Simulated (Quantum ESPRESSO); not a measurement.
Output of a Quantum ESPRESSO run (abridged):

```
     G-vector sticks info
     --------------------
     sticks:   dense  smooth     PW     G-vecs:    dense   smooth      PW
     Sum        1163     589    215                19813     7025    1527

     bravais-lattice index     =            5
     lattice parameter (alat)  =       9.1553  a.u.
     unit-cell volume          =     205.4035 (a.u.)^3
     number of atoms/cell      =            2
     number of atomic types    =            2
     number of electrons       =        31.00
     number of Kohn-Sham states=           20
     kinetic-energy cutoff     =      40.0000  Ry
     charge density cutoff     =     320.0000  Ry
     scf convergence threshold =      1.0E-09
     mixing beta               =       0.4000
     number of iterations used =            8  plain     mixing
     Exchange-correlation=  SLA  PZ   NOGX NOGC
                           (   1   1   0   0   0   0   0)

     crystal axes: (cart. coord. in units of alat)
               a(1) = (   0.286120  -0.165192   0.943847 )
               a(2) = (   0.000000   0.330383   0.943847 )
               a(3) = (  -0.286120  -0.165192   0.943847 )

     reciprocal axes: (cart. coord. in units 2 pi/alat)
               b(1) = (  1.747516 -1.008929  0.353165 )
               b(2) = (  0.000000  2.017857  0.353165 )
               b(3) = ( -1.747516 -1.008929  0.353165 )

     ./re_lda_v1.2.uspp.F.UPF
     Pseudo is Ultrasoft + core correction, Zval = 15.0
     Using radial grid of  981 points,  8 beta functions with:
     Q(r) pseudized with  8 coefficients,  rinner =    1.150   1.150   1.150
                                                       1.150   1.150   1.150
                                                       1.150

     ./pt_lda_v1.4.uspp.F.UPF
     Pseudo is Ultrasoft + core correction, Zval = 16.0
     Using radial grid of  985 points,  6 beta functions with:
     Q(r) pseudized with  8 coefficients,  rinner =    1.300   1.300   1.300
                                                       1.300   1.300

     atomic species   valence    mass     pseudopotential
     Re               15.00   186.20700     Re( 1.00)
     Pt               16.00   195.08400     Pt( 1.00)

     12 Sym. Ops., with inversion, found

   Cartesian axes

     site n.     atom                  positions (alat units)
         1        Re     tau(   1) = (   0.0000000   0.0000000   1.4157702  )
         2        Pt     tau(   2) = (   0.0000000   0.0000000   0.0000000  )

     number of k points=   344  Fermi-Dirac smearing, width (Ry)=  0.0100

     Number of k-points >= 100: set verbosity='high' to print them.

     Dense  grid:    19813 G-vectors     FFT dimensions: (  54,  54,  54)

     Smooth grid:     7025 G-vectors     FFT dimensions: (  40,  40,  40)

     Initial potential from superposition of free atoms

     starting charge      30.0000, renormalised to      31.0000

     negative rho (up, down):  3.217E-01 0.000E+00

     Self-consistent Calculation

     iteration #  1     ecut=    40.00 Ry     beta= 0.40
     Davidson diagonalization with overlap
     ethr =  1.00E-02,  avg # of iterations =  2.2

     negative rho (up, down):  2.983E-01 0.000E+00

     total energy              =    -399.06718369 Ry
     estimated scf accuracy    <       5.51405546 Ry

     iteration #  2     ecut=    40.00 Ry     beta= 0.40
     Davidson diagonalization with overlap
     ethr =  1.00E-02,  avg # of iterations =  2.6

     negative rho (up, down):  3.075E-01 0.000E+00

     total energy              =    -400.78490860 Ry
     estimated scf accuracy    <      10.18809524 Ry

     iteration #  3     ecut=    40.00 Ry     beta= 0.40
     Davidson diagonalization with overlap
     ethr =  1.00E-02,  avg # of iterations =  2.0

     negative rho (up, down):  3.125E-01 0.000E+00

     total energy              =    -401.32140120 Ry
     estimated scf accuracy    <       0.76330875 Ry

   [... 7 blocks of this kind left out ...]

     iteration # 11     ecut=    40.00 Ry     beta= 0.40
     Davidson diagonalization with overlap
     ethr =  2.76E-09,  avg # of iterations =  1.4

     negative rho (up, down):  3.081E-01 0.000E+00

     total energy              =    -401.53224841 Ry
     estimated scf accuracy    <       0.00000002 Ry

     iteration # 12     ecut=    40.00 Ry     beta= 0.40
     Davidson diagonalization with overlap
     ethr =  7.67E-11,  avg # of iterations =  2.3

     negative rho (up, down):  3.081E-01 0.000E+00

     End of self-consistent calculation

     Number of k-points >= 100: set verbosity='high' to print the bands.

     the Fermi energy is    22.9909 ev

!    total energy              =    -401.53224842 Ry
     estimated scf accuracy    <          8.3E-10 Ry
     smearing contrib. (-TS)   =      -0.00771081 Ry
     internal energy E=F+TS    =    -401.52453761 Ry

     The total energy is F=E-TS. E is the sum of the following terms:
     one-electron contribution =     -39.72634607 Ry
     hartree contribution      =      43.77147193 Ry
     xc contribution           =    -109.10718207 Ry
     ewald contribution        =    -296.46248141 Ry

     convergence has been achieved in  12 iterations

     negative rho (up, down):  3.081E-01 0.000E+00

     Forces acting on atoms (cartesian axes, Ry/au):

     atom    1 type  1   force =     0.00000000    0.00000000    0.00000000
     atom    2 type  2   force =    -0.00000000   -0.00000000   -0.00000000

     Total force =     0.000000     Total SCF correction =     0.000000

     negative rho (up, down):  3.081E-01 0.000E+00
          total   stress  (Ry/bohr**3)                   (kbar)     P=     -184.37
  -0.00127296   0.00000000  -0.00000000         -187.26        0.00       -0.00
   0.00000000  -0.00127296  -0.00000000            0.00     -187.26       -0.00
   0.00000000  -0.00000000  -0.00121395            0.00       -0.00     -178.58

   JOB DONE.
```

Task: What input produced this log?

Result: Other spellings and defaults could give the same log, and not every line can be read from it. The input that was run (DFT, LDA (PZ), plane waves, GBRV 1.5 ultrasoft (LDA) pseudopotentials):

```fortran
&CONTROL
 calculation = 'scf'
 prefix = 'scf'
 outdir = './out'
 pseudo_dir = './'
 tprnfor = .true.
 tstress = .true.
/
&SYSTEM
 ibrav = 5
 A = 4.84477677
 cosAB = 0.8362701424
 nat = 2
 ntyp = 2
 ecutwfc = 40
 ecutrho = 320
 occupations = 'smearing'
 smearing = 'fermi-dirac'
 degauss = 0.0099958
/
&ELECTRONS
 conv_thr = 1.0d-9
 mixing_beta = 0.4
/
ATOMIC_SPECIES
Re   186.2070  re_lda_v1.2.uspp.F.UPF
Pt   195.0840  pt_lda_v1.4.uspp.F.UPF
ATOMIC_POSITIONS {angstrom}
Re    0.00000000    0.00000000    6.85909050
Pt    0.00000000    0.00000000    0.00000000
K_POINTS {automatic}
15 15 15  0 0 0
```

The starting cell comes from a database of computed structures (which also holds hypothetical and non-ambient phases and stackings), without a prior relaxation at this level. Spin polarisation is off. With a pressure of about -18 GPa the cell is away from its equilibrium volume at this level.
